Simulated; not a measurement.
HfO2, alloy series

Consider HfO₂ in the fluorite structure (space group Fm-3m, No. 225; a = 5.058 Å).

The other end (x = 1) is ZrO₂ in the fluorite structure (space group Fm-3m, No. 225): 10.98 Å³/atom, gap 3.89 eV; this end may not be an ambient phase.

Zr replaces a fraction x of Hf; each row is one arrangement (x, atoms in the cell, starting space group or random), fully relaxed.

Levels (PAW): r2SCAN (500 eV, no spin-orbit coupling); HSE06 (420 eV, no SOC).

Band gaps by level, all at the geometries relaxed with r2SCAN:

```json
[
 {"case": "base", "r2SCAN": "4.30 eV", "HSE06": "5.41 eV"},
 {"case": "x(Zr) = 0.5, 6 atoms, R-3m", "r2SCAN": "3.98 eV", "HSE06": "…"},
 {"case": "x(Zr) = 0.5, 6 atoms, P4/mmm", "r2SCAN": "3.85 eV", "HSE06": "…"}
]
```

Question: Some entries are withheld; estimate them.

Answer: 
- x(Zr) = 0.5, 6 atoms, R-3m, HSE06: 5.11 eV
- x(Zr) = 0.5, 6 atoms, P4/mmm, HSE06: 4.95 eV

Single points use the geometry relaxed with r2SCAN. HSE06 was sampled on its mesh, a few special points and the semilocal edge points, so its gap is an upper bound. Each cell is one ordered arrangement of few atoms, which overstates ordering effects compared with a random alloy. With Hf present, leaving out spin-orbit coupling can change the band edges. Stability against distortions was not tested. This is not the structure that HfO2 has at room temperature and ambient pressure. This is not the structure that ZrO2 has at room temperature and ambient pressure.
